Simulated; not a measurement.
# (Al,Ga)2O3: Al5GaO9

A 30-atom cell of (Al,Ga)2O3 started in the corundum structure, site fractions Al 0.833, Ga 0.167, short-range order +0.10 in the first shell of the mixed sites (0 is random, a negative value favours unlike neighbours), space group P321 at the end, an ordered arrangement that its symmetry holds.

The mixing enthalpy is taken against the end members in the corundum type (which need not be the stable form of Ga2O3), relaxed in the same cell and mesh.

Values marked by level come from PBE (plane waves to 420 eV, PAW); HSE06 (plane waves to 420 eV, PAW). Geometries and values that name no level are of the first. No spin–orbit coupling; PBE gaps are too small against experiment. Its k-point mesh 5×5×2, Fermi–Dirac width 0.01 eV. HSE06 ran on meshes of its own (4×4×1); its edges and gaps are taken over the mesh and over extra points off it, mostly where PBE has its edges.

```
Quantity                                                                                                Value
----------------------------------------------------------  -------------------------------------------------
volume per atom                                                                                       8.97 Å³
Al–O bonds                                                       1.937 Å on average, from 1.866 to 2.007 (60)
Ga–O bonds                                                       2.010 Å on average, from 1.938 to 2.081 (12)
mixing enthalpy per site of the mixed sublattice                                                       15 meV
departure of the mean lattice parameter from Vegard's line  under 0.15 %, inside the noise of the relaxations
PBE gap over the mesh and listed points off it                                                        4.85 eV
HSE06 gap (4×4×1 mesh)                                                                                6.68 eV
```

```yaml
crystal:
  lattice:
    - [4.85022, 0.00000, 0.00000]
    - [-2.42511, 4.20041, 0.00000]
    - [0.00000, 0.00000, 13.21186]
  atoms:
    - { symbol: Al, position: [0.00000, 0.00000, 0.85153] }
    - { symbol: Al, position: [0.66667, 0.33333, 0.18755] }
    - { symbol: Al, position: [0.33333, 0.66667, 0.51811] }
    - { symbol: Al, position: [0.00000, 0.00000, 0.35329] }
    - { symbol: Al, position: [0.66667, 0.33333, 0.68252] }
    - { symbol: Ga, position: [0.33333, 0.66667, 0.02297] }
    - { symbol: Al, position: [0.00000, 0.00000, 0.15082] }
    - { symbol: Al, position: [0.66667, 0.33333, 0.48005] }
    - { symbol: Ga, position: [0.33333, 0.66667, 0.81036] }
    - { symbol: Al, position: [0.00000, 0.00000, 0.64579] }
    - { symbol: Al, position: [0.66667, 0.33333, 0.98180] }
    - { symbol: Al, position: [0.33333, 0.66667, 0.31523] }
    - { symbol: O, position: [0.02738, 0.66667, 0.41667] }
    - { symbol: O, position: [0.70653, 0.01268, 0.74693] }
    - { symbol: O, position: [0.36053, 0.32066, 0.08640] }
    - { symbol: O, position: [0.63929, 0.97262, 0.41667] }
    - { symbol: O, position: [0.30614, 0.29347, 0.74693] }
    - { symbol: O, position: [0.96013, 0.63947, 0.08640] }
    - { symbol: O, position: [0.97346, 0.33451, 0.58173] }
    - { symbol: O, position: [0.64998, 0.66667, 0.91667] }
    - { symbol: O, position: [0.30561, 0.99882, 0.25160] }
    - { symbol: O, position: [0.66549, 0.63894, 0.58173] }
    - { symbol: O, position: [0.33333, 0.98331, 0.91667] }
    - { symbol: O, position: [0.00118, 0.30679, 0.25160] }
    - { symbol: O, position: [0.36106, 0.02654, 0.58173] }
    - { symbol: O, position: [0.01669, 0.35002, 0.91667] }
    - { symbol: O, position: [0.69321, 0.69439, 0.25160] }
    - { symbol: O, position: [0.33333, 0.36071, 0.41667] }
    - { symbol: O, position: [0.98732, 0.69386, 0.74693] }
    - { symbol: O, position: [0.67934, 0.03987, 0.08640] }
```
